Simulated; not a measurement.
**Pressure series in Ga2O3**

Base system: Ga2O3 (space group C2/m, No. 12; a = 12.456 Å, b = 3.083 Å, c = 5.877 Å, α = 90.00°, β = 103.70°, γ = 90.00°).

Cell and atoms are relaxed at each pressure.

The values are results of Kohn–Sham DFT with the PBE functional, run with PAW and 420 eV plane waves, without spin-orbit coupling, earlier PAW set, not measurements.

```tsv
case	band gap	smallest direct gap	density
base	2.01 eV	2.04 eV	5.68 g/cm³
pressure −2 GPa	1.91 eV	1.93 eV	5.60 g/cm³
pressure −1 GPa	1.96 eV	1.99 eV	5.64 g/cm³
pressure 0.9 GPa	2.06 eV	2.08 eV	5.71 g/cm³
pressure 2.1 GPa	2.11 eV	2.14 eV	5.75 g/cm³
pressure 4.5 GPa	2.22 eV	2.25 eV	5.84 g/cm³
pressure 9 GPa	2.41 eV	2.44 eV	5.98 g/cm³
pressure 15 GPa	2.65 eV	2.67 eV	6.17 g/cm³
pressure 22.5 GPa	2.86 eV	2.87 eV	6.60 g/cm³
pressure 30 GPa	3.04 eV	3.06 eV	6.81 g/cm³
```

Load acts through the strain it causes; cell and atoms are relaxed under it. No phonon test of stability was made. Between 15 and 22.5 GPa the relaxation jumps to a denser structure of the same space group (a shortens abruptly, c lengthens), so the last two rows don't continue the smooth compression of the base structure. No other phases were tried on purpose, and the pressure of this jump is not an equilibrium transition pressure.
